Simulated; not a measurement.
## Competing hops of interstitial O in beta Ga2O3, neutral cell

Consider interstitial O in beta Ga2O3, neutral cell. These are PBE, PAW (plane waves to 420 eV) values and carry that method's errors.

160-site cell at the relaxed PBE lattice, the Γ point alone, smearing 0.01 eV, spin-restricted, no finite-size correction. Energies are static. The charge state is imposed; whether it is stable for some Fermi level was not computed. Sites that were not tried may lie lower.

Barriers: single points on a 2×2×2 k-point mesh shifted by half a step at the bands' geometries.

```csv
Route,Start site over the lowest site run (eV),Hop (Å),Forward barrier (eV),Backward barrier (eV),Neighbours at the start,Neighbours at the saddle,Saddle order,"Forward, on the band's own sampling (eV)"
"a concerted move, in which O travels most",0.00,2.01,0.95,0.95,Ga at 1.92; O at 1.45 Å,"Ga at 1.84; O at 1.88, O at 1.89 Å","not checked, on a symmetry element",0.91
```

Paths come from CI-NEB runs.  A band can be held on a symmetry element, so unchecked saddle points there may be too high. A further band (a concerted move, in which O travels most, 2.84 Å) gave 0.52 eV forward on its own sampling, 1.14 eV above the lowest site run, but a shoulder points to a second hump between its images, so it is not taken as a result.

The whole set of runs took very roughly 26 core-hours.
